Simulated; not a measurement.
A structure of Pb(S,Se,Te) alloy cell Pb16S7Se3Te6 (rock salt start) off equilibrium:

```yaml
crystal:
  lattice:
    - [-6.27397, 6.27961, 6.29038]
    - [6.27397, -6.27961, 6.29038]
    - [6.27721, 6.28286, -6.29038]
  atoms:
    - { symbol: Pb, position: [0.00017, 0.25005, 0.75021] }
    - { symbol: Pb, position: [0.98024, 0.47919, 0.50065] }
    - { symbol: Pb, position: [0.98415, 0.74932, 0.23347] }
    - { symbol: Pb, position: [0.25172, 0.02279, 0.77451] }
    - { symbol: Pb, position: [0.00132, 0.00004, 0.00165] }
    - { symbol: Pb, position: [0.23841, 0.23915, 0.50068] }
    - { symbol: Pb, position: [0.23879, 0.47788, 0.21667] }
    - { symbol: Pb, position: [0.51686, 0.75795, 0.77481] }
    - { symbol: Pb, position: [0.25075, 0.75226, 0.00174] }
    - { symbol: Pb, position: [0.52146, 0.02041, 0.50065] }
    - { symbol: Pb, position: [0.49729, 0.24314, 0.24043] }
    - { symbol: Pb, position: [0.76063, 0.50308, 0.76370] }
    - { symbol: Pb, position: [0.50161, 0.50033, 0.00165] }
    - { symbol: Pb, position: [0.76153, 0.76227, 0.50068] }
    - { symbol: Pb, position: [0.74914, 0.99961, 0.24875] }
    - { symbol: Pb, position: [0.74949, 0.25099, 0.00174] }
    - { symbol: Te, position: [0.49969, 0.75168, 0.25369] }
    - { symbol: Se, position: [0.50399, 0.99949, 0.00348] }
    - { symbol: Te, position: [0.49909, 0.24691, 0.74618] }
    - { symbol: S, position: [0.73130, 0.48740, 0.23086] }
    - { symbol: Te, position: [0.50274, 0.49835, 0.50109] }
    - { symbol: S, position: [0.75014, 0.75319, 0.00332] }
    - { symbol: S, position: [0.77330, 0.01671, 0.76521] }
    - { symbol: Te, position: [0.00201, 0.25400, 0.25369] }
    - { symbol: S, position: [0.75133, 0.24633, 0.49766] }
    - { symbol: Se, position: [0.99635, 0.50041, 0.99675] }
    - { symbol: Te, position: [0.99927, 0.74708, 0.74618] }
    - { symbol: S, position: [0.24346, 0.99956, 0.23086] }
    - { symbol: Se, position: [0.99627, 0.99985, 0.49612] }
    - { symbol: S, position: [0.25037, 0.24704, 0.99741] }
    - { symbol: S, position: [0.24850, 0.49191, 0.76521] }
    - { symbol: Te, position: [0.24865, 0.75164, 0.50028] }
```

These are PBE (plane waves to 420 eV, PAW) values and carry that method's errors. No spin–orbit coupling. Its k-point mesh 3×3×3, Fermi–Dirac width 0.01 eV.

Problem. What forces act on the atoms (eV/Å, in the order given), and what is the pressure?

Solution. 
```csv
atom,Fx,Fy,Fz
Pb1,0.009,-0.025,0.000
Pb2,0.017,0.051,0.414
Pb3,-0.010,0.393,0.000
Pb4,-0.597,-0.005,0.000
Pb5,-0.011,-0.024,-0.010
Pb6,0.061,0.017,0.260
Pb7,0.480,0.217,0.000
Pb8,-0.154,-0.367,0.000
Pb9,0.004,-0.013,-0.012
Pb10,0.017,0.051,-0.414
Pb11,0.130,-0.009,0.000
Pb12,0.030,-0.281,0.000
Pb13,-0.011,-0.024,0.010
Pb14,0.061,0.017,-0.260
Pb15,0.013,0.015,0.000
Pb16,0.004,-0.013,0.012
Te17,-0.142,-0.025,0.012
Se18,0.004,-0.117,0.000
Te19,0.128,0.023,-0.019
S20,0.107,0.269,0.133
Te21,0.058,-0.141,0.000
S22,-0.081,0.000,0.000
S23,-0.158,-0.292,-0.241
Te24,-0.142,-0.025,-0.012
S25,0.043,0.015,0.000
Se26,-0.022,0.165,0.000
Te27,0.128,0.023,0.019
S28,0.107,0.269,-0.133
Se29,0.010,0.103,0.000
S30,0.153,0.009,0.000
S31,-0.158,-0.292,0.241
Te32,-0.080,0.017,0.000
```

Pressure: 0.24 GPa.
